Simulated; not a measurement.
Start from CuI in the zinc blende structure (space group F-43m, No. 216).

```
CELL_PARAMETERS angstrom
      0.00000     2.96966     2.96966
      2.96966     0.00000     2.96966
      2.96966     2.96966     0.00000
ATOMIC_POSITIONS crystal
  Cu 0.00000 0.00000 0.00000
  I  0.25000 0.25000 0.25000
```

Cartesian axes are those of the cell as printed.

Computed with PBEsol (PAW, without spin-orbit coupling).

Base values:

| Quantity | Value |
|---|---|
| Band gap | 1.17 eV |
| Gap character | direct at Γ |
| Valence-band top at Γ | 0.00, 0.00, 0.00 eV |

One thing is altered: tensor shear ε_xy = +1.43 % (engineering shear γ = 0.0286); the atoms relax in the strained cell.

Problem. Estimate the effect on the band gap, gap character, valence-band top at Γ and stress.

Solution. The band gap falls by 0.03 eV (1.17 eV → 1.14 eV); the gap character stays direct at Γ; the valence-band top at Γ (three highest levels, from the VBM) goes from 0.00, 0.00, 0.00 eV to 0.00, -0.03, -0.05 eV; the stress (xx, yy, zz, yz, xz, xy; compression positive) comes out as (0.00, 0.00, 0.00, 0.00, 0.00, -0.69) GPa.

With I present, leaving out spin-orbit coupling can change the band edges. No phonon test of stability was made. The final runs are not spin-polarised. Labels are those of the standard path for the cell's own space group.
